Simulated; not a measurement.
Checking a run of the unnamed code on AlBO3 (R-3c, 10 atoms in the cell). The aim is a self-consistent single point with DFT, LDA (PW92), plane waves, default PAW files made with PBE.

Cell that was meant: a = 5.2478 Å, b = 5.2478 Å, c = 5.2478 Å, α = 50.25°, β = 50.25°, γ = 50.25°.

Part of the input:

Unnamed-code input:
```yaml
    - { symbol: O, position: [0.059070, 0.440930, 0.750000] }
    - { symbol: O, position: [0.750000, 0.059070, 0.440930] }
    - { symbol: O, position: [0.440930, 0.750000, 0.059070] }
basis:
  ecutrho_ratio: 2
kpoints:
  mp_grid: { grid: [9, 9, 9], shift: [0.5, 0.5, 0.5] }
hamiltonian:
```

The program printed (abridged):

```
WARN basis.ecutwfc = 420 eV, the default
WARN basis.ecutrho_ratio = 2 (ecutrho = 840 eV) is below the records' recommended cutoff
   [... lines left out ...]
PAW frozen core: O, regenerated for the run's functional, and the local potential with it
Initial density: superposition of atomic densities (neutral atoms: chi_scale 0, normalization atom), corrected by the library's trained network
Initial wavefunctions: pseudopotential atomic-orbital guess
Eigensolver: davidson
Functional: x = slater, c = lda
SCF iter   1: F=—  HF=-4670.331617 eV  |F-HF|=—  |Δ(HF+E_count)|=         —  Δρ=1.60e-2  dr2=1.68e-1  ethr=1.77e-3  ⟨swp⟩=7.0  Hψ=14496  notcnv=0  defer=93
all-band conjugate gradients solve this SCF's bands
preconditioner: auto → Resta (q_TF=auto, 2.513 Å⁻¹)
SCF iter   2: F=—  HF=-4670.281973 eV  |F-HF|=—  |Δ(HF+E_count)|=   4.96e-2  Δρ=3.91e-3  dr2=6.98e-3  ethr=3.49e-4  ⟨swp⟩=2.2  Hψ=5437  notcnv=0  defer=324
   [... lines left out ...]
SCF iter   4: F=—  HF=-4670.279341 eV  |F-HF|=—  |Δ(HF+E_count)|=   6.15e-4  Δρ=2.15e-4  dr2=1.48e-5  ethr=3.68e-6  ⟨swp⟩=2.5  Hψ=4179  notcnv=0  defer=324
SCF iter   5: F=—  HF=-4670.279335 eV  |F-HF|=—  |Δ(HF+E_count)|=   5.80e-6  Δρ=3.22e-5  dr2=4.35e-7  ethr=3.09e-8  ⟨swp⟩=2.3  Hψ=4533  notcnv=0  defer=324
SCF iter   6: F=-4670.279335 eV  HF=-4670.279335 eV  |F-HF|=9.29e-10  |Δ(HF+E_count)|=   6.28e-8  Δρ=2.78e-6  dr2=3.09e-9  ethr=2.08e-10  ⟨swp⟩=10.8  Hψ=13812  notcnv=0
SCF 1 converged in 6 iterations: F = -4670.279335 eV  dr2 = 3.09e-9
Free energy (F): -4670.279335 eV
Internal energy: -4670.279335 eV  (E = F + TS)
E sigma→0 (E₀):  -4670.279335 eV
Fermi energy:    10.025291 eV
--- Forces (eV/Å), atoms counted from 1 ---
  atom   1  Al    -0.00000000     0.00000000     0.00000000
  atom   2  Al     0.00000000     0.00000000     0.00000000
  atom   3  B      0.00000000     0.00000000     0.00000000
  atom   4  B     -0.00000000    -0.00000000     0.00000000
  atom   5  O      0.09470564    -0.00000000     0.00000000
  atom   6  O     -0.04735282     0.08201749     0.00000000
  atom   7  O     -0.04735282    -0.08201749    -0.00000000
  atom   8  O     -0.09470564     0.00000000     0.00000000
   [... lines left out ...]
  P = ⅓ Tr σ = -3.7108 GPa (-37.108 kbar)
  The stress holds the Pulay correction, which leaves out the density cutoff's part. Without it, at fixed plane waves, as pw.x and ABINIT print it …
settings of this run that can trade accuracy for cost: basis.ecutrho_ratio < 4. Do not mix this run's numbers with those of runs without the same settings …
```

Can these results be used? Check the input.

The run is not sound. The fault is a density cutoff or grid that is too coarse. The density and potential grid has to resolve products of orbitals and any augmentation charge. To fix it, restore the density cutoff. The run converged in 6 iterations without an error; against the sound input the free energy falls by 2.4 meV/atom, the pressure goes from -4.42 to -3.71 GPa, the largest force goes from 0.101 to 0.095 eV/Å and the gap on the mesh moves little (5.757 to 5.758 eV). The full log also holds (shortened here): “WARN basis.ecutrho_ratio = 2 (ecutrho = 840 eV) is below the records' recommended cutoff”. At a fixed set of plane waves, without the program's Pulay estimate, the pressure is -4.99 GPa against -5.69 GPa.

An input that runs soundly differs in these lines (not the only fix; some lines may just follow from the change or write a value another way):
```diff
-basis:
-  ecutrho_ratio: 2
```

With that input, the run converged in 6 iterations: free energy E − TS (on the zero of these files) -4670.2556 eV; top of the valence band (on the code's own zero) 7.07 eV; gap on the k-point mesh 5.76 eV; pressure -4.42 GPa; largest force (vector length) 0.101 eV/Å (DFT, LDA (PW92), plane waves, default PAW files made with PBE).

On the sound input: the starting cell comes from a database of published, mostly measured structures (it also holds non-ambient and calculated ones), without a prior relaxation at this level. Its lattice was rescaled by a random factor within 2.5 % of one. With a pressure of about -4 GPa the cell is away from its equilibrium volume at this level. The unnamed code's pressure includes its estimate of the finite-basis (Pulay) stress. Without the estimate this run gives -5.69 GPa. The shifted mesh does not hold Γ, so a gap read on it misses any band edge there.
